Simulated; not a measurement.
A computed series for MgO: alloy series

The parent structure is MgO in the wurtzite structure (space group P6_3mc, No. 186; a = 3.303 Å, c = 5.021 Å; a cell from a computed database, its experimental status unchecked).

The other end (x = 1) is MgSe in the wurtzite structure (space group P6_3mc, No. 186; a model cell, its experimental status unchecked): 26.16 Å³/atom, gap 2.52 eV; this end may not be an ambient phase.

Se replaces a fraction x of O; each row is one arrangement (x, atoms in the cell, starting space group or random), fully relaxed.

All numbers come from PBEsol, PAW, 420 eV (no SOC).

Notes on the quantities. mixing energy: to 0.01 eV only: unlike meshes or grids; against an end that may be hypothetical; bowing parameter b of this ordering: Eg = [1−x] Eg[0] + x Eg[1] − b x [1−x].

```tsv
change	mixing energy	bowing parameter b of this ordering	volume per atom
base	–	–	11.86 Å³
x(Se) = 0.167, 12 atoms, P31m	+58 meV/atom	3.4 eV	13.59 Å³
x(Se) = 0.333, 12 atoms, P31m	+175 meV/atom	6.5 eV	15.83 Å³
x(Se) = 0.5, 12 atoms, P3m1	+0.26 eV/atom	–	18.34 Å³
x(Se) = 0.5, 12 atoms, Cm	+146 meV/atom	5.7 eV	19.41 Å³
x(Se) = 0.667, 12 atoms, R3	+153 meV/atom	8.6 eV	20.24 Å³
```

These are small ordered cells, not random alloys; other orderings at the same x differ. Whether these cells are dynamically stable was not tested. The final runs are not spin-polarised. This is not the structure that MgO has at room temperature and ambient pressure. This is not the structure that MgSe has at room temperature and ambient pressure. A zero or small gap of Mg2SeO can be the functional's error rather than a property of the material.
